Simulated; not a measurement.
```xyz
24
Lattice="4.3828 0.0000 0.0000 -2.1914 3.7956 0.0000 0.0000 0.0000 40.5372" Properties=species:S:1:pos:R:3 pbc="T T T"
Zn     0.0000     2.5304    -0.1616
Se     0.0000     2.5304     2.3285
Zn     2.1914     1.2652     3.0153
Se     2.1914     1.2652     5.5077
Zn     0.0000     2.5304     6.1961
Se     0.0000     2.5304     8.6877
Zn     2.1914     1.2652     9.3754
Se     2.1914     1.2652    11.8668
Zn     0.0000     2.5304    12.5560
Se     0.0000     2.5304    15.0473
Zn     2.1914     1.2652    15.7309
Se     2.1914     1.2652    18.2171
Cd     0.0000     2.5304    19.1094
Se     0.0000     2.5304    21.7880
Cd     2.1914     1.2652    22.6867
Se     2.1914     1.2652    25.3651
Cd     0.0000     2.5304    26.2640
Se     0.0000     2.5304    28.9429
Cd     2.1914     1.2652    29.8419
Se     2.1914     1.2652    32.5209
Cd     0.0000     2.5304    33.4192
Se     0.0000     2.5304    36.0982
Cd     2.1914     1.2652    37.0017
Se     2.1914     1.2652    39.6880
```

Methods: PBE (plane waves to 420 eV, PAW); HSE06 (plane waves to 420 eV, PAW); HSE06 with spin-orbit coupling (plane waves to 420 eV, PAW). Geometries and values that name no level are of the first. Values not marked SOC have no spin–orbit coupling; PBE gaps are too small against experiment. Its k-point mesh 6×6×1, Fermi–Dirac width 0.01 eV. HSE06 ran on meshes of its own (6×6×1, 6×6×3); its edges and gaps are taken over the mesh and over extra points off it, mostly where PBE has its edges.

**Question.** This cell holds two materials in layers. Name them, and give its gap and the valence-band offset between them.

**Answer.** A (0001) superlattice of 6 layers of ZnSe and 6 of CdSe (both in the wurtzite type), in-plane lattice that of CdSe; the cell holds Zn6Se12Cd6 (ZnSe held in this type, which need not be the stable form). Offsets are the edge of CdSe less that of ZnSe.
| Property | Value |
|---|---|
| strain of bulk ZnSe held on this lattice, in plane and along the normal | +8.28 %, then -4.21 % |
| PBE gap of the superlattice over the mesh and listed points off it | 0.54 eV |
| slope of the mean potential energy in ZnSe | -1.6 MV/cm × e |
| slope of the mean potential energy in CdSe | +1.5 MV/cm × e |
| HSE06 gap of the superlattice over the mesh and listed points off it | 1.52 eV |
| HSE06+SOC gap of the superlattice over the mesh and listed points off it | 1.39 eV |
| valence offset, CdSe less ZnSe (PBE) | +0.07 eV |
| valence offset, CdSe less ZnSe (HSE06 edges on the PBE line-up) | +0.07 eV |
